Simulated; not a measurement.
## BN: pressure series

Take BN in the h-BN type structure (space group P6_3/mmc, No. 194; a = 2.4998 Å, c = 6.4129 Å; layered, stacked along the Cartesian z axis) as the base.

Cell and atoms are relaxed at each pressure.

Levels (PAW, earlier PAW set): PBEsol-D3(BJ) (420 eV, spin-orbit coupling left out); r2SCAN (500 eV, no spin-orbit coupling); HSE06 (420 eV, no spin-orbit coupling); PBEsol+SOC (420 eV, with spin-orbit coupling).

Band gaps by level, all at the geometries relaxed with PBEsol-D3(BJ):

| case | PBEsol-D3(BJ) | r2SCAN | HSE06 | PBEsol+SOC |
|---|---|---|---|---|
| base | 4.08 eV | 4.75 eV | 5.49 eV | 4.08 eV |
| pressure −1 GPa | 4.16 eV | 4.81 eV | 5.55 eV | 4.16 eV |
| pressure 1.8 GPa | 4.00 eV | 4.68 eV | 5.43 eV | 4.00 eV |
| pressure 4.2 GPa | 3.96 eV | 4.66 eV | 5.40 eV | 3.96 eV |
| pressure 9 GPa | 3.87 eV | 4.59 eV | 5.32 eV | 3.87 eV |
| pressure 30 GPa | 3.65 eV | 4.43 eV | 5.11 eV | 3.65 eV |
| pressure 45 GPa | 3.54 eV | 4.34 eV | 5.00 eV | 3.54 eV |
| pressure 60 GPa | 3.48 eV | 4.29 eV | 4.91 eV | 3.48 eV |

Single points use the geometry relaxed with PBEsol-D3(BJ). The hybrid gap comes from the SCF mesh plus the semilocal run's edge points and a few special points and is an upper bound. From pressure 30 GPa on, the axis ratios lie over 15 % from the base's, so the cell there is far from its starting form. Differences between runs with and without spin-orbit coupling are approximate. Load acts through the strain it causes; cell and atoms are relaxed under it. No phonon test of stability was made. No other phases were tried under pressure.
